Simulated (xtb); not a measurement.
xtb 6.7.1, GFN2-xTB: Ni(dadtBu)2, 65 atoms. The geometry is a generated start, not checked to be a minimum at this level.

```
Quantity                   Value
-----------------  -------------
run flags                 --grad
method                  GFN2-xTB
--acc                1 (default)
--etemp (K)        300 (default)
basis functions              146
valence electrons            150
```

Charge 0 and multiplicity 1 are set for this test and not shown to be the ground state.

One run each on 1 thread. Values of broydamp tried: 0.02, 0.05, 0.1, 0.2, 0.4 (default), 0.6, 0.8, 1.

### Question
How does the count of SCC iterations change with broydamp, and where is it least?

### Answer
Fewest SCC iterations, within one of each other: 0.4 (default) with 15, 0.6 with 16. The count rises to 26 at 1. All converge to one solution.

```json
[
 {"broydamp": "0.02", "SCC iterations": "25", "end": "same solution"},
 {"broydamp": "0.05", "SCC iterations": "21", "end": "same solution"},
 {"broydamp": "0.1", "SCC iterations": "18", "end": "same solution"},
 {"broydamp": "0.2", "SCC iterations": "17", "end": "same solution"},
 {"broydamp": "0.4 (default)", "SCC iterations": "15", "end": "same solution"},
 {"broydamp": "0.6", "SCC iterations": "16", "end": "same solution"},
 {"broydamp": "0.8", "SCC iterations": "17", "end": "same solution"},
 {"broydamp": "1", "SCC iterations": "26", "end": "same solution"}
]
```
